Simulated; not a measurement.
Start of a relaxation of (Zr,Nb)N alloy cell Nb5Zr3N8 (rock salt start), prepared with a machine-learned potential:

```yaml
crystal:
  lattice:
    - [-0.00057, 4.50349, 4.50349]
    - [4.50291, 0.00000, 4.50291]
    - [4.50291, 4.50291, 0.00000]
  atoms:
    - { symbol: Nb, position: [0.00000, 0.00000, 0.00000] }
    - { symbol: Nb, position: [0.00000, 0.00000, 0.50000] }
    - { symbol: Nb, position: [0.00000, 0.50000, 0.00000] }
    - { symbol: Nb, position: [0.00000, 0.50000, 0.50000] }
    - { symbol: Zr, position: [0.50000, 0.00000, 0.00000] }
    - { symbol: Nb, position: [0.50000, 0.00000, 0.50000] }
    - { symbol: Zr, position: [0.50000, 0.50000, 0.00000] }
    - { symbol: Zr, position: [0.50000, 0.50000, 0.50000] }
    - { symbol: N, position: [0.24891, 0.25000, 0.25108] }
    - { symbol: N, position: [0.24892, 0.25000, 0.75000] }
    - { symbol: N, position: [0.24750, 0.75083, 0.25083] }
    - { symbol: N, position: [0.24891, 0.75108, 0.75000] }
    - { symbol: N, position: [0.75109, 0.24892, 0.25000] }
    - { symbol: N, position: [0.75250, 0.24917, 0.74917] }
    - { symbol: N, position: [0.75109, 0.75000, 0.25000] }
    - { symbol: N, position: [0.75109, 0.75000, 0.74892] }
```

The numbers are results of PBE (plane waves to 420 eV, PAW), not measurements. Scalar-relativistic, without spin–orbit coupling; the runs are not spin-polarised. Its k-point mesh 5×5×5, Fermi–Dirac width 0.05 eV.

Held fixed: nothing of the cell; free forces relaxed under 0.03 eV/Å.

What does it relax into, and how much energy is released?

The energy falls by 0.039 eV, and the end has space group R-3m, which the start had and the run cannot lower.

```yaml
crystal:
  lattice:
    - [0.00345, 4.48118, 4.48118]
    - [4.48463, 0.00000, 4.48463]
    - [4.48463, 4.48463, 0.00000]
  atoms:
    - { symbol: Nb, position: [0.00000, 0.00000, 0.00000] }
    - { symbol: Nb, position: [0.00000, 0.00000, 0.50000] }
    - { symbol: Nb, position: [0.00000, 0.50000, 0.00000] }
    - { symbol: Nb, position: [0.00000, 0.50000, 0.50000] }
    - { symbol: Zr, position: [0.50000, 0.00000, 0.00000] }
    - { symbol: Nb, position: [0.50000, 0.00000, 0.50000] }
    - { symbol: Zr, position: [0.50000, 0.50000, 0.00000] }
    - { symbol: Zr, position: [0.50000, 0.50000, 0.50000] }
    - { symbol: N, position: [0.24620, 0.25018, 0.25344] }
    - { symbol: N, position: [0.24620, 0.25018, 0.75018] }
    - { symbol: N, position: [0.24565, 0.75145, 0.25145] }
    - { symbol: N, position: [0.24620, 0.75344, 0.75018] }
    - { symbol: N, position: [0.75380, 0.24656, 0.24982] }
    - { symbol: N, position: [0.75435, 0.24855, 0.74855] }
    - { symbol: N, position: [0.75380, 0.74982, 0.24982] }
    - { symbol: N, position: [0.75380, 0.74982, 0.74656] }
```
